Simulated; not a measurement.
# Sn, element substitutions

Take Sn (space group I4_1/amd, No. 141; a = 5.947 Å, c = 3.212 Å) as the base.

Each row replaces one element on all its sites; cell and atoms are relaxed.

Level of theory: Kohn–Sham DFT with the PBE functional, run with PAW and 420 eV plane waves, no spin-orbit coupling.

Candidates:
(a) Sn → Zn
(b) Sn → Ti
(c) Sn → Ir

Base values:

The volume per atom comes out as 28.40 Å³.

Question: Order them by volume per atom, lowest first.

Answer: (c) Sn → Ir (16.22 Å³), (a) Sn → Zn (17.32 Å³), (b) Sn → Ti (17.46 Å³)

Swap products start from the parent's structure and symmetry; they can be hypothetical, and stability was not tested. Run without spin polarisation: Ti and Ir.
